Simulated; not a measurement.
A structure of WSe2 on WSe2 on WSe2 on WSe2 (WSe2 trigonal-prismatic (1H); facing Se atop Se, which symmetry holds and which is mostly a maximum against sliding) off equilibrium:

```yaml
crystal:
  lattice:
    - [3.28548, 0.00000, 0.00000]
    - [-1.64274, 2.84531, 0.00000]
    - [0.00000, 0.00000, 40.74000]
  atoms:
    - { symbol: Se, position: [0.66667, 0.33333, 0.22091] }
    - { symbol: W, position: [0.33333, 0.66667, 0.26215] }
    - { symbol: Se, position: [0.66667, 0.33333, 0.30339] }
    - { symbol: Se, position: [0.66667, 0.33333, 0.37948] }
    - { symbol: W, position: [0.33333, 0.66667, 0.42072] }
    - { symbol: Se, position: [0.66667, 0.33333, 0.46195] }
    - { symbol: Se, position: [0.66667, 0.33333, 0.53805] }
    - { symbol: W, position: [0.33333, 0.66667, 0.57928] }
    - { symbol: Se, position: [0.66667, 0.33333, 0.62052] }
    - { symbol: Se, position: [0.66667, 0.33333, 0.69661] }
    - { symbol: W, position: [0.33333, 0.66667, 0.73785] }
    - { symbol: Se, position: [0.66667, 0.33333, 0.77909] }
```

Method: PBE+D3(BJ) (plane waves to 420 eV, PAW). Scalar-relativistic, without spin–orbit coupling. Its k-point mesh 12×12×1, Fermi–Dirac width 0.01 eV. A dipole correction is on.

**Question.** What forces act on the atoms (eV/Å, in the order given)?

**Answer.** 
```
atom     Fx     Fy      Fz
----  -----  -----  ------
Se1   0.000  0.000  -0.083
W2    0.000  0.000  -0.072
Se3   0.000  0.000  -0.503
Se4   0.000  0.000   0.507
W5    0.000  0.000   0.001
Se6   0.000  0.000  -0.506
Se7   0.000  0.000   0.506
W8    0.000  0.000  -0.001
Se9   0.000  0.000  -0.507
Se10  0.000  0.000   0.503
W11   0.000  0.000   0.072
Se12  0.000  0.000   0.083
```
